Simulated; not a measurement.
# (Ge)7/(GaAs)7 zinc blende (110) superlattice on InP -2.0%

A (110) superlattice of 7 layers of Ge and 7 of GaAs (Ge in the diamond structure, GaAs in zinc blende), in-plane lattice that of InP strained by -2 %; the cell holds Ge14Ga7As7.

Calculation: PBE (plane waves to 420 eV, PAW). Scalar-relativistic, without spin–orbit coupling; PBE gaps are too small against experiment. Its k-point mesh 8×5×1, Fermi–Dirac width 0.01 eV.

- period: 28.34 Å
- in-plane lattice vector: 4.130 Å
- strain of bulk Ge held on this lattice, in plane and along the normal: +1.39 and +1.31 %, then -0.56 %
- strain of bulk GaAs held on this lattice, in plane and along the normal: +1.67 and +1.58 %, then -0.73 %
- the two in-plane strains of each material should be equal on cubic InP; their small difference is numerical
- PBE gap of the superlattice over the mesh and listed points off it: under 0.05 eV

```xyz
28
Lattice="4.1305 0.0000 0.0000 0.0000 5.8366 0.0000 0.0000 0.0000 28.3400" Properties=species:S:1:pos:R:3 pbc="T T T"
Ge     0.0000    -0.0143     0.0307
Ge     2.0652     1.4280    -0.0270
Ge     2.0652     2.8425     2.0296
Ge     0.0000     4.2900     2.0226
Ge     0.0000    -0.0610     4.0478
Ge     2.0652     1.3871     4.0597
Ge     2.0652     2.8568     6.0819
Ge     0.0000     4.3052     6.0819
Ge     0.0000    -0.0610     8.1160
Ge     2.0652     1.3871     8.1042
Ge     2.0652     2.8425    10.1343
Ge     0.0000     4.2900    10.1413
Ge     0.0000    -0.0143    12.1331
Ge     2.0652     1.4280    12.1909
Ga     2.0652     2.9460    14.1651
As     0.0000     4.4093    14.2034
Ga     0.0000     0.0863    16.2137
As     2.0652     1.5269    16.2222
Ga     2.0652     2.9911    18.2397
As     0.0000     4.4347    18.2285
Ga     0.0000     0.0727    20.2519
As     2.0652     1.5168    20.2519
Ga     2.0652     2.9911    22.2642
As     0.0000     4.4347    22.2753
Ga     0.0000     0.0863    24.2902
As     2.0652     1.5269    24.2816
Ga     2.0652     2.9460    26.3388
As     0.0000     4.4093    26.3005
```
